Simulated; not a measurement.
composition Si3Ge, cell Si48Ge16, held well above this temperature first, then run above the melting points of both silicon and germanium, so not supercooled [in the run: it was liquid; mean temperature 1907 K (target 2000 K); density 3.08 g/cm³; mean pressure -0.5 GPa against a target of 0; one k-point, which a denser mesh shifts by 0.1 GPa in pressure and 0.08 eV/Å in forces]. Bonds are counted up to Ge-Ge 3.86 Å, Ge-Si 3.30 Å, Si-Si 3.42 Å.

What distribution of Si-Si-Si angles does PBE give?

mean 97°, standard deviation 34°.
```
angle (°) | p (1/°)
      1.5 |  0.0000
      4.5 |  0.0000
      7.5 |  0.0000
     10.5 |  0.0000
     13.5 |  0.0000
     16.5 |  0.0000
     19.5 |  0.0000
     22.5 |  0.0000
     25.5 |  0.0000
     28.5 |  0.0000
     31.5 |  0.0000
     34.5 |  0.0000
     37.5 | # 0.0003
     40.5 | ##### 0.0019
     43.5 | ############### 0.0055
     46.5 | ###################### 0.0083
     49.5 | ############################ 0.0106
     52.5 | ############################## 0.0113
     55.5 | ############################ 0.0107
     58.5 | ########################### 0.0101
     61.5 | ######################## 0.0092
     64.5 | ####################### 0.0088
     67.5 | ###################### 0.0083
     70.5 | ####################### 0.0087
     73.5 | ####################### 0.0089
     76.5 | ####################### 0.0088
     79.5 | ######################### 0.0094
     82.5 | ######################### 0.0093
     85.5 | ######################### 0.0096
     88.5 | ########################## 0.0097
     91.5 | ########################### 0.0100
     94.5 | ########################### 0.0100
     97.5 | ########################## 0.0097
    100.5 | ######################### 0.0095
    103.5 | ########################## 0.0098
    106.5 | ######################### 0.0092
    109.5 | ########################## 0.0097
    112.5 | ######################## 0.0089
    115.5 | ####################### 0.0086
    118.5 | ####################### 0.0086
    121.5 | ###################### 0.0084
    124.5 | #################### 0.0076
    127.5 | ################### 0.0073
    130.5 | ################## 0.0069
    133.5 | ################## 0.0067
    136.5 | ################# 0.0064
    139.5 | ################# 0.0063
    142.5 | ################ 0.0059
    145.5 | ############## 0.0051
    148.5 | ############# 0.0047
    151.5 | ############ 0.0046
    154.5 | ########### 0.0040
    157.5 | ########## 0.0038
    160.5 | ######### 0.0033
    163.5 | ####### 0.0028
    166.5 | ###### 0.0024
    169.5 | ##### 0.0018
    172.5 | ### 0.0012
    175.5 | ## 0.0007
    178.5 | # 0.0002
```
